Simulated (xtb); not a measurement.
xtb 6.7.1, GFN2-xTB: CSc1ccc2c(c1)sc1cc(-c3ccc(-c4ccc(C(F)(F)F)cc4)cc3)ccc12, 48 atoms. The geometry is a generated start, not checked to be a minimum at this level.

```yaml
method: GFN2-xTB
"--acc": 1 (default)
"--etemp (K)": 300 (default)
detailed input (--input): "none: ANC optimiser, Lindh (1995) Hessian, microcycle=20, maxdispl=1.0, hlow=0.01 (default)"
basis_functions: 153
valence_electrons: 154
```

The structure is relaxed from this start with --opt LEVEL for the levels crude, sloppy, loose, lax, normal, tight, vtight, extreme, once each. Up to the end of the extreme run atoms move by at most 1.1 Å along an axis.

Question: What is the loosest level that ends within 20 meV of the extreme run, and how many cycles does it take?

Answer: loose: 22 cycles against 94, ending 11 meV above.

| level | cycles | energy above the extreme run (meV) | gradient norm (eV/Å) |
|---|---|---|---|
| crude | 6 | 63 | 0.29 |
| sloppy | 14 | 28 | 0.25 |
| loose | 22 | 11 | 0.095 |
| lax | 26 | 5.5 | 0.12 |
| normal | 36 | 0.81 | 0.026 |
| tight | 38 | 0.72 | 0.025 |
| vtight | 83 | 0.077 | 0.0090 |
| extreme | 94 | — | 0.0090 |
